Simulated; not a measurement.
TiO2, pressure series

Start from TiO2 in the rutile structure (space group P4_2/mnm, No. 136; a = 4.591 Å, c = 2.939 Å).

Cell and atoms are relaxed at each pressure.

Level of theory: DFT with PBEsol, PAW potentials and a 420 eV plane-wave cutoff, no SOC.

| pressure (GPa) | volume per atom (Å³/atom) |
|---|---|
| -2 | 10.421 |
| -1 | 10.372 |
| 0 | 10.325 |
| 0.9 | 10.284 |
| 4.5 | 10.129 |
| 9 | ? |
| 15 | 9.743 |
| 22.5 | 9.510 |
| 30 | 9.304 |

Problem. Fit the third-order Birch–Murnaghan form P(V) = (3B₀/2)[(V₀/V)^(7/3) − (V₀/V)^(5/3)]·[1 + (3/4)(B₀′ − 4)((V₀/V)^(2/3) − 1)] (squares taken in P) to the rows shown and predict the withheld row.

Solution. Least squares on the printed values gives V₀ = 10.325 Å³/atom, B₀ = 225 GPa, B₀′ = 4.7; this predicts 9.953 Å³/atom, and the run gives 9.953 Å³/atom, in agreement.

Load acts through the strain it causes; cell and atoms are relaxed under it. No phonon test of stability was made. Competing high-pressure phases were not computed. The final runs are not spin-polarised.
